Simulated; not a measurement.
```xyz
24
Lattice="3.2181 0.0000 0.0000 0.0000 5.2437 0.0000 0.0000 0.0000 17.1108" Properties=species:S:1:pos:R:3 pbc="T T T"
Ga     0.0000    -0.0272     0.0355
N      0.0000     1.9100     0.0431
Ga     1.6091     2.5575     0.9301
N      1.6091     4.5306     0.9015
Ga     1.6091    -0.0643     2.7879
N      1.6091     1.9088     2.8165
Ga     0.0000     2.5946     3.6825
N      0.0000     4.5319     3.6749
Zn     0.0000    -0.0467     5.5452
O      0.0000     2.0111     5.5429
Zn     1.6091     2.6469     6.5725
O      1.6091     4.6424     6.6103
Zn     1.6091     0.0209     8.4872
O      1.6091     2.0225     8.4525
Zn     0.0000     2.6480     9.4541
O      0.0000     4.6450     9.4878
Zn     0.0000     0.0261    11.3747
O      0.0000     2.0231    11.3410
Zn     1.6091     2.6427    12.3416
O      1.6091     4.6444    12.3763
Zn     1.6091     0.0250    14.2563
O      1.6091     2.0206    14.2185
Zn     0.0000     2.5751    15.2836
O      0.0000     4.6329    15.2858
```

Method: PBE (plane waves to 420 eV, PAW). Scalar-relativistic, without spin–orbit coupling; PBE gaps are too small against experiment. Its k-point mesh 7×5×2, Fermi–Dirac width 0.01 eV.

### Question
This cell holds two materials in layers. Name them, and give its gap.

### Answer
A (10-10) superlattice of 2 layers of GaN and 4 of ZnO (both in the wurtzite type), in-plane lattice that of GaN; the cell holds Ga4N4Zn8O8.
strain of bulk ZnO held on this lattice, in plane and along the normal: -1.87 and -0.95 %, then +1.53 %
PBE gap of the superlattice over the mesh and listed points off it: 0.77 eV
